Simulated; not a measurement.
Response to strain in CsSnI3

Start from CsSnI₃ in the cubic perovskite structure (space group Pm-3m, No. 221; a = 6.271 Å). Axes: x, y, z lie along the cube axes.

Strains are applied to the cell and any free atomic positions relax.

Method: PBE/PAW, no spin-orbit coupling.

Notes on the quantities. energy relative to the base: free energy F.

| change | energy relative to the base | band gap | volume per atom |
|---|---|---|---|
| base | 0 meV/atom | 0.45 eV | 49.33 Å³ |
| tensor shear ε_xy = +0.33 % | 0.0 meV/atom | 0.45 eV | 49.33 Å³ |
| tensor shear ε_xy = +0.67 % | +0.1 meV/atom | (withheld) | 49.33 Å³ |
| tensor shear ε_xy = +1.00 % | +0.3 meV/atom | 0.43 eV | 49.32 Å³ |
| tensor shear ε_xy = +2.00 % | (withheld) | 0.42 eV | 49.31 Å³ |
| tensor shear ε_xy = +1.67 % | (withheld) | 0.42 eV | 49.32 Å³ |
| tensor shear ε_xy = +1.33 % | +0.5 meV/atom | 0.43 eV | 49.32 Å³ |

**Question.** What belongs in the blanks?

**Answer.** 
- tensor shear ε_xy = +0.67 %, band gap: 0.44 eV
- tensor shear ε_xy = +2.00 %, energy relative to the base: +1.1 meV/atom
- tensor shear ε_xy = +1.67 %, energy relative to the base: +0.8 meV/atom

With I present, leaving out spin-orbit coupling can change the band edges. No phonon test of stability was made. Many cubic perovskites are stable only at high temperature; tilts and polar distortions were not tested.
